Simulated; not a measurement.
Take Mo in the bcc (W type) structure (space group Im-3m, No. 229; a = 3.161 Å; relaxed with 0.1 eV smearing) as the base. Axes: x, y, z lie along the cube axes.

Level of theory: PBE (PAW, no SOC).

For the base:

Pressure: 0.0 GPa
Shortest interatomic distance: 5.173 bohr

Modification: uniaxial strain ε_zz = +1.00 %, all other strain components held at zero; the atoms relax in the strained cell.

Problem. Estimate the effect on the energy relative to the base.

Solution. The energy goes up by 2.2 meV/atom.

Problem. Estimate the effect on the pressure.

Solution. The pressure (mean of the normal stresses, compression positive) goes from zero to -2.5 GPa.

Problem. Estimate the effect on the shortest interatomic distance.

Solution. The shortest interatomic distance increases by 0.0173 bohr (5.173 bohr → 5.191 bohr).

Stability against distortions was not tested. The final runs are not spin-polarised.
